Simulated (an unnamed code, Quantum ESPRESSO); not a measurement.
A Quantum ESPRESSO input for a self-consistent single point of CaMg₇ (P1, 8 atoms in the cell) (DFT, PBEsol, plane waves, GBRV 1.5 ultrasoft (PBESOL) pseudopotentials):

```fortran
&control
  calculation = 'scf',
  outdir = './tmp',
  pseudo_dir = './',
  tprnfor = .true.,
  tstress = .true.,
/
&system
  ibrav = 0,
  nat = 8,
  ntyp = 2,
  ecutwfc = 40,
  ecutrho = 200,
  occupations = 'smearing',
  smearing = 'fd',
  degauss = 0.0073499,
/
&electrons
  conv_thr = 1.0e-11,
/
ATOMIC_SPECIES
Ca    40.0780  ca_pbesol_v1.uspp.F.UPF
Mg    24.3050  mg_pbesol_v1.4.uspp.F.UPF
CELL_PARAMETERS bohr
  12.8312233787     0.0000000000     0.0000000000
  -6.4156126342    11.1121659793     0.0000000000
   0.0000000000     0.0000000000    10.1479653495
ATOMIC_POSITIONS angstrom
Ca    0.0025360603    0.0155298855    2.6903147808
Mg   -1.6952539038    2.8909284668    2.6764975855
Mg    0.0248848164    5.8871496750    2.8181117542
Mg    1.7157931282    2.9699597660    2.6130770352
Mg   -0.0630112949    2.0984456423   -0.0068146214
Mg   -1.6445090721    4.8437130740   -0.1218254534
Mg    1.6382920162    4.7894319785   -0.0129257633
Mg    3.4162751629    1.9861553380    0.0837086823
K_POINTS automatic
4 4 5  0 0 0
```

**Question.** Write the same calculation as an input for the unnamed code.

**Answer.** This is the input that was run; spellings and numerical settings could be chosen otherwise.

Unnamed-code input:
```yaml
crystal:
  lattice:
    - [6.789991, 0.000000, 0.000000]
    - [-3.394996, 5.880305, 0.000000]
    - [0.000000, 0.000000, 5.370072]
  atoms:
    - { symbol: Ca, position: [0.001694, 0.002641, 0.500983] }
    - { symbol: Mg, position: [-0.003855, 0.491629, 0.498410] }
    - { symbol: Mg, position: [0.504247, 1.001164, 0.524781] }
    - { symbol: Mg, position: [0.505229, 0.505069, 0.486600] }
    - { symbol: Mg, position: [0.169150, 0.356860, -0.001269] }
    - { symbol: Mg, position: [0.169663, 0.823718, -0.022686] }
    - { symbol: Mg, position: [0.648524, 0.814487, -0.002407] }
    - { symbol: Mg, position: [0.672016, 0.337764, 0.015588] }
basis:
  ecutwfc: 420.0 eV
kpoints:
  mp_grid: { grid: [4, 4, 5] }
hamiltonian:
  xc: pbesol
  pseudopotentials: { paw: { folder: ./paw }, kind: paw }
scf:
  occupations: { method: fermi_dirac, width: 0.1 eV }
output:
  forces: true
  eigenvalues: true
  stress: true
```

Basis settings and potentials, where a program has them, do not carry over. This input uses DFT, PBEsol, plane waves, PAW files made with PBE.

The starting cell comes from a database of computed structures (which also holds hypothetical and non-ambient phases and stackings), without a prior relaxation at this level. Its lattice was rescaled by a random factor within 2.5 % of one. For this run, on top of that: atoms moved at random.
